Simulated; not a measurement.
System: 1T (CdI2-type) MgBr2. Method: G0W0@PBEsol (plane waves, hard PAW, contour deformation, complete-basis limit).

Numerical settings: largest k mesh 9×9×4 (not extrapolated in the mesh).

Cell (measured lattice):

```cif
data_Br2Mg
_chemical_formula_sum 'Mg1 Br2'
_space_group_name_H-M_alt 'P-3m1'
_space_group_IT_number 164
_space_group_name_Hall '-P 3 2"'
_cell_length_a 3.81000
_cell_length_b 3.81000
_cell_length_c 6.26000
_cell_angle_alpha 90.000
_cell_angle_beta 90.000
_cell_angle_gamma 120.000
loop_
_atom_site_label
_atom_site_type_symbol
_atom_site_symmetry_multiplicity
_atom_site_Wyckoff_symbol
_atom_site_fract_x
_atom_site_fract_y
_atom_site_fract_z
_atom_site_occupancy
Mg1 Mg 1 a 0.00000 0.00000 0.00000 1
Br1 Br 2 d 0.33333 0.66667 0.23953 1
```

### Question
Estimate the band gap that the calculation returns.

### Answer

- band gap: 6.64 eV (direct)

Note: cell and atoms aren't relaxed at this level; the gap holds a correction of +0.21 eV to the complete basis.

Spin–orbit coupling is not included.
